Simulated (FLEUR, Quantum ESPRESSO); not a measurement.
**TbCu₅ (P6/mmm, 6 atoms in the cell) computed with different codes at matched settings**

Self-consistent single point.

```yaml
crystal:
  lattice:
    - [5.07539, 0.00000, 0.00000]
    - [-2.53770, 4.39542, 0.00000]
    - [0.00000, 0.00000, 4.12497]
  atoms:
    - { symbol: Tb, position: [0.00000, 0.00000, 0.00000], spin: 6.0 }
    - { symbol: Cu, position: [0.00000, 0.50000, 0.50000] }
    - { symbol: Cu, position: [0.50000, 0.00000, 0.50000] }
    - { symbol: Cu, position: [0.50000, 0.50000, 0.50000] }
    - { symbol: Cu, position: [0.33333, 0.66667, 0.00000] }
    - { symbol: Cu, position: [0.66667, 0.33333, 0.00000] }
```
(The spins are starting values, not results.)

All programs got the same cell, k-point mesh and kind of occupations, and a starting moment on Tb of 6 μB, or 5 μB in FLEUR (in FLEUR's words: jspins = 2; fermiSmearingEnergy = 0.00367493 Htr; mesh (inpgen div1-3) = 5 5 5); potentials, basis and cutoffs are each program's usual ones.

```tsv
code	model	size of the net moment (μB/atom)	cutoff
FLEUR	LDA (Vosko-Wilk-Nusair), all-electron FLAPW (FLEUR), scalar-relativistic valence	1.00	Kmax 3.8 1/bohr
Quantum ESPRESSO	LDA (PZ), SSSP 1.1.2 efficiency (PBE) pseudopotentials	1.00	50 Ry
```

The spread over the programs that give each value: size of the net moment within 0.00 μB/atom.

The starting cell comes from a database of computed structures (which also holds hypothetical and non-ambient phases and stackings), without a prior relaxation at this level. Its lattice was rescaled by a random factor within 2.5 % of one. On FLEUR's run: Spin-orbit coupling is off. With one magnetic atom in the cell only a parallel order is possible. With U or open f shells several self-consistent states can exist. The f electrons are in the valence without U or exact exchange, which can misplace them near the Fermi level. Spin-orbit terms, which matter for f shells, are left out. Values depend on the basis (sphere radii, cutoffs, local orbitals), which need not be converged.

Which other results of these runs cannot be compared directly, and why?

The valence holds different numbers of electrons (FLEUR 74, Quantum ESPRESSO 114). The zero of total energies and Fermi levels follows the potentials and each program's conventions, so they are not compared here. FLEUR treats all electrons, but the usual bases taken here (sphere radii, linearisation, local orbitals, empty states) were not tested for convergence, so the values are no reference for the others. Site moments depend on each program's spheres or projections; the total moment of the cell does not.

Left out of this page: unnamed code (with a known weakness of the program); GPAW (failed or unconverged); Elk (stopped by limits of time or memory).
